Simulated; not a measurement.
Levels about the gap of amorphous Si$_{30}$N$_{44}$Ge$_{3}$ (77 atoms in a cell of 861 Å³, 3.23 g/cm³; zone centre alone, so wide bands show as single levels with stretches between that a denser mesh fills), at the geometry that PBE relaxed, where it gives 0.1 GPa on a denser mesh. The participation number counts the atoms over which a state spreads; weights are charges in smoothed Voronoi cells. The levels come from a single point, so bond lengths are those of that geometry. Method of the levels: PBE, scalar-relativistic without spin-orbit coupling. Sampling: the zone centre alone; Fermi-Dirac width 0.02 eV; no spin polarisation. At PBE the levels at the filled edge of the gap are localised (band-tail or defect states), and so is the lowest empty level, at 0.55 eV, which is largest on a Ge atom with 3 neighbours.

It comes from a melt-quench run on a machine-learned potential (CHGNet), relaxed afterwards by DFT. N atoms were pushed apart under 1.9 Å during the dynamics, to hinder bonds among them. The hot cell started wider than the set density and was brought back towards it in steps. It is the lowest in DFT energy of 2 quenches. It is a model cell: composition and starting density were chosen by hand, and all elements were melted together. No dispersion term was used. Its density started from a set value of 3.15 and ended at 3.23 g/cm³. The simulated quench (nominally 380 K/ps over its main leg) is rapid and tends to freeze in more defects than a deposited or slowly cooled glass has. Values belong to this one cell and scatter from quench to quench. Volume and shape were free in the relaxation. On a 2×2×2 Γ-centred mesh force components of up to 0.17 eV/Å stay, since the relaxation ran on the zone centre alone.

```tsv
E - E(highest filled), eV	filling	participation number	largest on	weight N	weight Si	weight Ge
-0.76	filled	14.7	N, 3 neighbours	0.89	0.10	0.01
-0.64	filled	9.9	N, 2 neighbours	0.88	0.11	0.00
-0.59	filled	17.8	N, 3 neighbours	0.89	0.10	0.01
-0.42	filled	9.5	N, 2 neighbours	0.89	0.11	0.01
-0.40	filled	11.8	N, 3 neighbours	0.90	0.09	0.00
-0.18	filled	10.7	N, 3 neighbours	0.89	0.10	0.01
0.00	filled	5.3	N, 2 neighbours	0.89	0.11	0.01
0.55	empty	6.9	Ge, 3 neighbours	0.47	0.08	0.46
1.89	empty	26.7	Ge, 4 neighbours	0.52	0.31	0.17
2.21	empty	15.4	Si, 4 neighbours	0.46	0.42	0.11
2.56	empty	19.3	Si, 4 neighbours	0.43	0.49	0.07
2.73	empty	18.6	Ge, 4 neighbours	0.48	0.26	0.26
3.12	empty	22.3	Si, 4 neighbours	0.46	0.38	0.16
3.61	empty	29.0	Ge, 3 neighbours	0.43	0.32	0.25
```

Most localised among these is the filled level at +0.00 eV, on a N atom, which has 2 neighbours (Si 1.65 Å, Si 1.69 Å).
